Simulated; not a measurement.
The parent structure is Mg$_{2}$Sn (space group Fm-3m, No. 225; a = 6.746 Å).

The values are results of PBEsol (PAW, without spin-orbit coupling), not measurements.

For the base:

| Quantity | Value |
|---|---|
| Lattice parameter a | 6.746 Å |
| Band gap | zero |

The change: cell and atoms relaxed at a pressure of 4.5 GPa.

Task: Estimate the effect on the lattice parameter a and band gap.

Result: The lattice parameter a decreases by 0.191 Å, from 6.746 Å to 6.555 Å; the valence and conduction bands, which overlap by 0.12 eV in the base, just separate, which leaves a nearly vanishing indirect gap of about 0.006 eV (Γ to X).

Load acts through the strain it causes; cell and atoms are relaxed under it. Stability against distortions was not tested.
